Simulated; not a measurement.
**Response to strain in MoTe2**

Base system: MoTe2 in the 2H-MoS2 type structure (space group P6_3/mmc, No. 194; layered, stacked along the Cartesian z axis).

```yaml
crystal:
  lattice:
    - [3.49661, 0.00000, 0.00000]
    - [-1.74831, 3.02815, 0.00000]
    - [0.00000, 0.00000, 13.69583]
  atoms:
    - { symbol: Mo, position: [0.33333, 0.66667, 0.75000] }
    - { symbol: Mo, position: [0.66667, 0.33333, 0.25000] }
    - { symbol: Te, position: [0.33333, 0.66667, 0.11732] }
    - { symbol: Te, position: [0.66667, 0.33333, 0.61732] }
    - { symbol: Te, position: [0.66667, 0.33333, 0.88268] }
    - { symbol: Te, position: [0.33333, 0.66667, 0.38268] }
```

Cartesian axes are those of the cell as printed.

Strains are applied to the cell and any free atomic positions relax; under biaxial strain the out-of-plane vector relaxes too.

Computed with PBE-D3(BJ), no spin-orbit coupling.

Notes on the quantities. pressure: mean of the normal stresses, compression positive.

```csv
variant,volume per atom,pressure,smallest direct gap
base,24.17 Å³,0.00 GPa,1.03 eV
"biaxial strain +2.00 %, plane normal [001], relaxed out of plane",[?],-1.95 GPa,[?]
isotropic strain −1.27 %,23.26 Å³,2.17 GPa,0.86 eV
uniaxial strain ε_xx = +3.34 %,24.98 Å³,[?],0.95 eV
```

Some entries are withheld; estimate them.


- biaxial strain +2.00 %, plane normal [001], relaxed out of plane, volume per atom: 24.92 Å³
- biaxial strain +2.00 %, plane normal [001], relaxed out of plane, smallest direct gap: 0.92 eV
- uniaxial strain ε_xx = +3.34 %, pressure: -1.79 GPa

Spin-orbit coupling, missing from the scalar runs, can matter with Te. Stability against distortions was not tested. The D3 term's C6 switches between coordination references near this geometry, which can add small steps to energies.
